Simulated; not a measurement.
# Effective masses and thermopower of a hypothetical litharge-type SnSe monolayer (P4/nmm, not the known puckered layer)

```yaml
crystal:
  lattice:
    - [5.13347, 0.00000, 0.00000]
    - [0.00000, 5.13347, 0.00000]
    - [0.00000, 0.00000, 18.79633]
  atoms:
    - { symbol: Sn, position: [0.50000, 0.00000, 0.56324] }
    - { symbol: Sn, position: [0.00000, 0.50000, 0.43676] }
    - { symbol: Se, position: [0.00000, 0.00000, 0.50000] }
    - { symbol: Se, position: [0.50000, 0.50000, 0.50000] }
```

Level of theory: PBEsol, rigid bands (plane waves, PAW, scalar-relativistic). Condition of this run: biaxial strain +1 %. Cell: cell and atoms relaxed with PBEsol, then loaded as said.

```json
{
  "band_gap": "1.10 eV",
  "electron conductivity mass (300 K, dilute)": "0.78 mₑ",
  "effective density of states N_c (300 K)": "6.6e13 cm⁻²",
  "Seebeck coefficient, n-type 1.9e12 cm⁻², 300 K": "-452 μV/K"
}
```

Rigid bands; masses and Seebeck coefficients take one relaxation time τ for all states and one kind of carrier; polarons and phonon drag are left out. Spin-orbit coupling is left out.
